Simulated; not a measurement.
Surface: Si(100) 2x1 dimer surface, one row of 4 dimers, 5 layers, bottom layer H-capped and fixed, every top atom capped by H; cell 7.7 x 15.3 Å; about 5 Å thick over the host's atoms, 24 atoms held; the lower dihydride is canted and the layers over it are shifted sideways by a few tenths of an Å, alike in all states. The numbers are results of PBE-D3(BJ) (plane waves to 420 eV, PAW), not measurements. k mesh 2 x 1 x 1. The slab states were run without spin polarisation. No Hubbard U. Results hold for this slab, coverage and mesh. No zero-point or entropy terms are included. Each state was relaxed from one prepared geometry.

End state of this step: the surface fragment of DMZ exchanges a second ligand with a neighbouring Si-H group. Atoms near the product:

| atom | x (Å) | y (Å) | z (Å) |
|---|---|---|---|
| Si(1) | 1.679 | 4.474 | 7.593 |
| Si(7) | -2.950 | 6.388 | 6.380 |
| H(30) | 1.157 | 4.451 | 9.001 |
| H(31) | -3.055 | 4.470 | 9.004 |
| Si(34) | -3.515 | 8.315 | 7.598 |
| H(61) | -1.453 | 7.166 | 9.715 |
| Zn(a0) | -4.799 | 8.309 | 9.612 |
| C(a5) | -0.959 | 6.597 | 10.512 |
| H(a6) | -1.719 | 6.090 | 11.120 |
| H(a7) | -0.288 | 5.853 | 10.069 |
| H(a8) | -0.380 | 7.285 | 11.140 |

Question: What energy does it take to move CH4 into the gas, one a cell, with the surface relaxed behind it, and what are its closest contacts before it leaves?

Answer: 0.15 eV. Its closest contacts to the rest of the cell: H(a7)...H(30) 2.28 Å, H(a6)...H(31) 2.98 Å, H(61)...Si(34) 3.17 Å.

Here DMZ is dimethylzinc.
